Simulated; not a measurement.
Structures of equal composition on the (113) surface of silicon: 1 pair of surface atoms bonded, C on one of 4 surface atoms, Cl on every dangling bond; 1 pair of surface atoms bonded, C on one of 4 atoms under the surface, Cl on every dangling bond. Each slab is a 2x1 cell with one C atom, so energies per 1x1 cell are half those per C atom. The slabs share one bottom face, and each structure is named by its start. These are constructed structures in small cells; real faces may alloy, dewet or reconstruct in larger ones, and not all known structures of the face are among them. Slabs of about 17 Å, Fermi-Dirac smearing of 0.025 eV. Bottom of the slabs: built like the top, H on every dangling bond, free. Relaxed from the named starts with such symmetry as they have, on meshes of like density; energies extrapolated to zero smearing; no spin polarisation, no spin-orbit coupling, no U.

Computed with PBE (plane waves to 420 eV, PAW).

Put the candidates in order of energy per 1x1 cell, lowest first, for PBE.

1 pair of surface atoms bonded, C on one of 4 atoms under the surface, Cl on every dangling bond (0.000 eV (1 C–Si bonds formed; like top atoms buckled by 0.5 Å), gap 0.86 eV on the mesh), 1 pair of surface atoms bonded, C on one of 4 surface atoms, Cl on every dangling bond (0.303 eV (1 C–Si bonds formed), gap 1.00 eV on the mesh)
